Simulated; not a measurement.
In a bare PbTe wire along [100], square section, 8 atoms a period, the lowest empty band has its minimum at the zone edge and lies 0.044 eV higher 0.0298 Å⁻¹ away along the axis.

Level of theory: PBE (plane waves to 420 eV, PAW). Mesh 1×1×6. No spin polarisation. Isolated but for its images some 11 Å away. An idealised model, cut from the bulk lattice. It keeps the symmetry and period of its start, so it need not be a minimum against all distortions. Values not marked SOC lack spin–orbit coupling.

Problem. Estimate the electron mass along the axis.

Solution. For a parabola ΔE = ħ²Δk²/2m, and ħ²/2mₑ = 3.810 eV Å². So m/mₑ = 3.810 × 0.0298²/0.044 = 0.077. The curvature over a step a third as long gives 0.073; the band is close to a parabola here.
